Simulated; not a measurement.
Start from SrTe in the rock salt structure (space group Fm-3m, No. 225; a = 6.607 Å). Axes: x, y, z lie along the cube axes.

All numbers come from PBEsol, spin-orbit coupling left out.

Strains are applied to the cell and any free atomic positions relax; under biaxial strain the out-of-plane vector relaxes too; under stress the whole cell relaxes.

One change was made to it. Results:

```tsv
quantity	base	after
valence-band top at Γ (three highest levels, from the VBM)	0.00, 0.00, 0.00 eV	0.00, -0.02, -0.02 eV
smallest direct gap	2.33 eV	2.36 eV
```

Problem. Which of these changes matches the shifts?
(A) uniaxial strain ε_xx = −0.58 %
(B) biaxial strain +4.22 %, plane normal [111], relaxed out of plane
(C) biaxial strain +1.62 %, plane normal [001], relaxed out of plane
(D) uniaxial stress, 3 GPa compression along z
(E) biaxial strain −3.23 %, plane normal [111], relaxed out of plane

Solution. C, biaxial strain +1.62 %, plane normal [001], relaxed out of plane. For comparison, the valence-band top at Γ in the other runs: uniaxial stress, 3 GPa compression along z gives 0.00, -0.05, -0.05 eV; biaxial strain −3.23 %, plane normal [111], relaxed out of plane gives 0.00, 0.00, -0.33 eV; biaxial strain +4.22 %, plane normal [111], relaxed out of plane gives 0.00, -0.35, -0.35 eV; uniaxial strain ε_xx = −0.58 % gives 0.00, -0.01, -0.01 eV.

With Te present, leaving out spin-orbit coupling can change the band edges. Beyond what the load breaks, stability against distortions was not tested.
